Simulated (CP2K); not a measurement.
## Several settings converged on InAs (zinc blende with one atom displaced, which lowers the symmetry to R3m; 2 atoms in the cell)

```
CELL_PARAMETERS angstrom
      4.27221     0.00000     0.00000
      2.13611     3.69984     0.00000
      2.13611     1.23328     3.48825
ATOMIC_POSITIONS crystal
  In 0.00478 0.00478 0.00478
  As 0.25000 0.25000 0.25000
```

Base method: LDA (Pade form), GPW, DZVP-MOLOPT-SR-GTH basis, GTH-PADE potentials (GTH_POTENTIALS) in CP2K.

Base settings: CUTOFF = 500 Ry; REL_CUTOFF = 60 Ry; SMEAR/METHOD = FERMI_DIRAC; ELECTRONIC_TEMPERATURE = 580.23 K; KPOINTS/SCHEME = MONKHORST-PACK 3 3 3; XC_FUNCTIONAL = PADE; In/BASIS_SET = DZVP-MOLOPT-SR-GTH-q13; In/POTENTIAL = GTH-PADE-q13; As/BASIS_SET = DZVP-MOLOPT-SR-GTH-q5; As/POTENTIAL = GTH-PADE-q5.

Core times come from one kind of shared machine, to one figure; runs under 30 s give none.

**The setting basis**

Level of the last step: DFT LDA (Pade form), GPW, TZV2P-MOLOPT-SR-GTH basis, GTH-PADE potentials (GTH_POTENTIALS).

Moved along: In/BASIS_SET, As/BASIS_SET.

The second cell is the first with its lattice scaled by 0.98.

The mesh stays at the base's, so the ladder's end is converged at best in this setting alone.

The sets are ordered by size and need not be nested.

Only quantities that move along the ladder and can be compared are tabulated.

| basis (functions) | free energy less the last step's (meV/atom) | energy of the compressed cell less the first (meV/atom) | pressure (GPa) | largest difference of a force vector from the last step's (eV/Å) | core time / last (rough) |
|---|---|---|---|---|---|
| SZV-MOLOPT-SR-GTH-q13; SZV-MOLOPT-SR-GTH-q5 (13) | 290.60 | 66.94 | 4.35 | 0.123 | – |
| DZVP-MOLOPT-SR-GTH-q13; DZVP-MOLOPT-SR-GTH-q5 (38) | 30.55 | 42.03 | 2.03 | 0.013 | 0.7 |
| TZVP-MOLOPT-SR-GTH-q13; TZVP-MOLOPT-SR-GTH-q5 (51) | 3.63 | 39.35 | 1.80 | 0.002 | 0.8 |
| TZV2P-MOLOPT-SR-GTH-q13; TZV2P-MOLOPT-SR-GTH-q5 (63) | 0.00 | 38.75 | 1.76 | 0.000 | 1 |

Coarsest basis (functions) that holds the pressure within 0.2 GPa of the last step, with all finer ones: TZVP-MOLOPT-SR-GTH-q13; TZVP-MOLOPT-SR-GTH-q5 (51); the step before is off by 0.28 GPa.

Coarsest basis (functions) that holds the energy of the compressed cell less the first within 2 meV/atom of the last step, with all finer ones: TZVP-MOLOPT-SR-GTH-q13; TZVP-MOLOPT-SR-GTH-q5 (51); the step before is off by 3.3 meV/atom.

Coarsest basis (functions) that holds the forces within 0.02 eV/Å of the last step, with all finer ones: DZVP-MOLOPT-SR-GTH-q13; DZVP-MOLOPT-SR-GTH-q5 (38); the step before is off by 0.12 eV/Å.

**The setting rel cutoff**

The second cell is the first with its lattice scaled by 0.98.

The mesh stays at the base's, so the ladder's end is converged at best in this setting alone.

Only quantities that move along the ladder and can be compared are tabulated.

| REL_CUTOFF | free energy less the last step's (meV/atom) | energy of the compressed cell less the first (meV/atom) | pressure (GPa) | largest difference of a force vector from the last step's (eV/Å) | core time / last (rough) |
|---|---|---|---|---|---|
| 20 Ry | -6.24 | 43.15 | 2.15 | 0.034 | 0.5 |
| 30 Ry | -0.31 | 42.11 | 2.04 | 0.001 | 0.6 |
| 40 Ry | -0.02 | 42.04 | 2.03 | 0.000 | 0.5 |
| 50 Ry | 0.00 | 42.03 | 2.03 | 0.000 | – |
| 60 Ry | 0.00 | 42.03 | 2.03 | 0.000 | 0.6 |
| 80 Ry | 0.00 | 42.03 | 2.03 | 0.000 | 0.5 |
| 100 Ry | 0.00 | 42.03 | 2.03 | 0.000 | 1 |

Coarsest REL_CUTOFF that holds the forces within 0.02 eV/Å of the last step, with all finer ones: 30 Ry; the step before is off by 0.034 eV/Å.

Coarsest REL_CUTOFF that holds the energy of the compressed cell less the first within 1 meV/atom of the last step, with all finer ones: 30 Ry; the step before is off by 1.1 meV/atom.

Coarsest REL_CUTOFF that holds the pressure within 0.05 GPa of the last step, with all finer ones: 30 Ry; the step before is off by 0.12 GPa.

On the base run: the starting cell has typed, rounded lattice constants, without a prior relaxation at this level. Its lattice was rescaled by up to half a per cent. One atom was moved a little off its site on purpose. Values carry the incompleteness of an atom-centred basis. The run gives no clean gap (levels at the Fermi energy touch, overlap or are partly filled at this smearing), which alone does not show that the compound is a metal. Without a gap this mesh is coarse (it stands for a supercell whose shortest vector is 13 Å).

Left out of this page: 1 run of the series unsound by tests on forces, stress, charge or solver warnings.
